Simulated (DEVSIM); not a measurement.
System: abrupt In0.49Ga0.51P p-n junction, at 350 K.

```
layer (left to right)       material  thickness (μm)  Nd (cm⁻³)  Na (cm⁻³)  τn (s)  τp (s)
---------------------  -------------  --------------  ---------  ---------  ------  ------
1                      In0.49Ga0.51P            27.0          -     5.8e15  4.9e-8  4.9e-8
2                      In0.49Ga0.51P            2.10     1.8e14          -  4.9e-8  4.9e-8
```

Left contact: ohmic. Right contact: ohmic. Voltage is applied to the left contact. Recombination: SRH at mid-gap, radiative. Mobility is μmin + (μ − μmin)/(1 + (N/Nref)^α).

This is a model device: material constants are rounded textbook-type values typed into the input, and sizes, dopings and lifetimes were drawn at random. Values at 300 K; Nc and Nv go as T^1.5, mobilities as T to minus their exponent, the gap by Varshni's rule with the affinity fixed. The table also holds parameters that only a changed run uses.

| parameter | In0.49Ga0.51P |
|---|---|
| gap (eV) | 1.89 |
| affinity (eV) | 4 |
| permittivity | 11.8 |
| Nc (cm⁻³) | 9e17 |
| Nv (cm⁻³) | 1.3e19 |
| μn (cm²/Vs) | 1500 |
| μp (cm²/Vs) | 80 |
| μn,min | 400 |
| μp,min | 15 |
| Nref,n | 2e16 |
| Nref,p | 1.5e17 |
| αn | 0.7 |
| αp | 0.8 |
| T exponent of μn | 1.66 |
| T exponent of μp | 2 |
| B (cm³/s) | 1e-10 |
| Cn (cm⁶/s) | 3e-30 |
| Cp (cm⁶/s) | 3e-30 |
| Varshni α (eV/K) | 0.0005 |
| Varshni β (K) | 250 |

DEVSIM, 1D drift-diffusion, Boltzmann statistics, complete ionisation; no tunnelling, impact ionisation, image-force lowering or self-heating.

Base results: dark forward voltage at 1 A/cm² (V) 1.363; potential step across the device at zero bias (V) 1.366; largest field in the device at zero bias (V/cm) 9300.

Task: What follows from this one change: temperature 350 → 250 K?

Result: dark forward voltage at 1 A/cm² 1.363 → 1.552 V; potential step across the device at zero bias 1.366 → 1.571 V; largest field in the device at zero bias 9300 → 10000 V/cm.

Task: What follows from this one change: constant mobility in place of the doping-dependent one?

Result: dark forward voltage at 1 A/cm² 1.363 → 1.359 V; potential step across the device at zero bias little changed (1.366 V); largest field in the device at zero bias little changed (9300 V/cm).
